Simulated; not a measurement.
Consider the following.

End structure of the (110) surface of rock-salt AgCl in its 1x1 cell (cut with top plane Ag + Cl, bottom plane Ag + Cl), outermost plane spacing 1.98 Å in the ideal cut:

```xyz
14
Lattice="3.9669 0.0000 0.0000 0.0000 5.6100 0.0000 0.0000 0.0000 28.0000" Properties=species:S:1:pos:R:3 pbc="T T T"
Ag     1.9834     2.8050     8.2668
Cl     1.9834     0.0000     8.0255
Ag     0.0000     0.0000     9.8819
Cl     0.0000     2.8050    10.0536
Ag     1.9834     2.8050    12.0679
Cl     1.9834     0.0000    12.0060
Ag     0.0000     0.0000    14.0000
Cl     0.0000     2.8050    14.0000
Ag     1.9834     2.8050    15.9321
Cl     1.9834     0.0000    15.9940
Ag     0.0000     0.0000    18.1181
Cl     0.0000     2.8050    17.9464
Ag     1.9834     2.8050    19.7332
Cl     1.9834     0.0000    19.9745
```

Model: 14-atom slab, Ag7Cl7, 11.9 Å thick at the start, 4x3x1 mesh, Fermi-Dirac 0.025 eV, dipole correction, single point; on the structure that PBE left under its start's symmetry; no spin, no spin-orbit, no U.

Question: What electron affinity (the ionisation potential less the bulk band gap) does HSE06, at the PBE geometry give?

Answer: 4.14 eV

Question: What is the computed surface energy (mean of both faces) (HSE06, at the PBE geometry)?

Answer: 0.28 J/m²

Question: What is the computed ionisation potential (bulk valence edge below the top vacuum level) (HSE06, at the PBE geometry)?

Answer: 6.58 eV
